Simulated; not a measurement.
H2O on the 1x1 (101) surface of tetragonal HfO2 (a metastable polymorph) (cut with top plane O), one in a 2x1 cell, started at the site 'hollow Hf-Hf-O-O-O over O at depth 1.8 Å'

Host crystal: tetragonal HfO2, with a band gap (PBE, scalar-relativistic without spin-orbit coupling).

Method: r2SCAN, at the PBE geometry (plane waves to 500 eV, PAW).

Model: 39-atom slab, 7.6 Å thick at the start under the adsorbate (thin: gaps and levels are the slab's own), 3x3x1 mesh, Fermi-Dirac 0.01 eV, dipole correction, single point; no symmetry held, on the structure that PBE left; no spin, no spin-orbit, no U, no dispersion correction. At the end it is bonded to Hf + O. In PBE it is, or lies within 0.03 eV of, the lowest of the starts that converged; the order may differ at this level.

```json
{
 "energy of the end state, in which the adsorbate came apart, against H2O(g) at the same level": "-1.83 eV",
 "change_of_the_step_from_the_bottom_to_the_top_vacuum_level_against_the_clean_slab": "-0.47 eV",
 "height of the binding atom over the mean of the host atoms within 0.3 Å of the top one": "0.914 Å",
 "note": "in the relaxation the adsorbate left its starting site by 1.9 Å"
}
```

A negative adsorption energy means that the adsorbate is more stable on the surface than in its reference.
